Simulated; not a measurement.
The parent structure is HgS (space group P3_221, No. 154; made of chains).

```
CELL_PARAMETERS angstrom
      4.46492     0.00000     0.00000
     -2.23246     3.86673     0.00000
      0.00000     0.00000     9.75823
ATOMIC_POSITIONS crystal
  Hg 0.76921 0.00000 0.66667
  Hg 0.00000 0.76921 0.33333
  Hg 0.23079 0.23079 0.00000
  S  0.44688 0.00000 0.16667
  S  0.00000 0.44688 0.83333
  S  0.55312 0.55312 0.50000
```

Cartesian axes are those of the cell as printed.

Method: PBE, PAW, cutoff 420 eV, no SOC.

Before the change:

| Item | Result |
|---|---|
| Band gap | 1.83 eV |
| Electron mass | 0.43 mₑ along c, 1.2 mₑ across (at Γ) |

Perturbation: tensor shear ε_yz = +0.99 % (engineering shear γ = 0.0198), atoms relaxed at fixed cell.

Q: How does this affect the band gap?

A: The band gap is still 1.83 eV.

Q: Estimate the effect on the largest internal atomic displacement.

A: The largest internal atomic displacement amounts to 0.024 Å.

Q: What does the calculation give for the energy relative to the base after the change?

A: The energy stays essentially unchanged.

Q: What happens to the electron mass?

A: The electron mass changes from 0.43 mₑ along c, 1.2 mₑ across (at Γ) to 1.2 mₑ along x, 1.1 mₑ along y, 0.43 mₑ along z (at Γ).

With Hg present, leaving out spin-orbit coupling can change the band edges. The cells carry an imposed strain or load. Masses are band curvatures over ±0.01 Å⁻¹ around the edge. Stability against distortions was not tested. No dispersion term is included, though the crystal is made of layers, chains or molecules, so its spacings can come out too wide.
